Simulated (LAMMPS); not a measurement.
Uniaxial tests with the axis varied; first case: a wire of HgS (zinc blende), 30 Å across along [-1-12] of the conventional cell, 2912 atoms, pulled at 1e+09 /s and 300 K to an engineering strain of 0.35.

Computed with classical MD, pair style sw, file CdTeZnSeHgS0.sw (LAMMPS).

| axis | first peak stress | Young's modulus | strain there |
|---|---|---|---|
| -1-12 | 3.8 GPa | 58 GPa | 0.10 |
| 001 | 3.3 GPa | 36 GPa | 0.11 |
| 110 | 6.4 GPa | 58 GPa | 0.14 |

Caution: in nature this polymorph isn't the stable one over the whole range of temperature at this pressure, and short runs keep a crystal in its starting form.
